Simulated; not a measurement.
A structure of zinc blende AlN, (110) cell, strained to GaN (AlN held in this type, which need not be the stable form; held in plane at the lattice of GaN) off equilibrium:

```yaml
crystal:
  lattice:
    - [3.21633, 0.00000, 0.00000]
    - [0.00000, 4.54853, 0.00000]
    - [0.00000, 0.00000, 3.03608]
  atoms:
    - { symbol: Al, position: [0.00000, 0.00000, 0.00000] }
    - { symbol: N, position: [0.50000, 0.25000, 0.00000] }
    - { symbol: Al, position: [0.50000, 0.50000, 0.50000] }
    - { symbol: N, position: [0.00000, 0.75000, 0.50000] }
```

Calculation: PBE (plane waves to 420 eV, PAW). No spin–orbit coupling. Its k-point mesh 10×7×10, Fermi–Dirac width 0.01 eV.

Question: What forces act on the atoms (eV/Å, in the order given), and what is the pressure?

Answer: 
```
atom     Fx      Fy     Fz
----  -----  ------  -----
Al1   0.000   0.346  0.000
N2    0.000  -0.346  0.000
Al3   0.000   0.346  0.000
N4    0.000  -0.346  0.000
```

Pressure: -6.55 GPa.
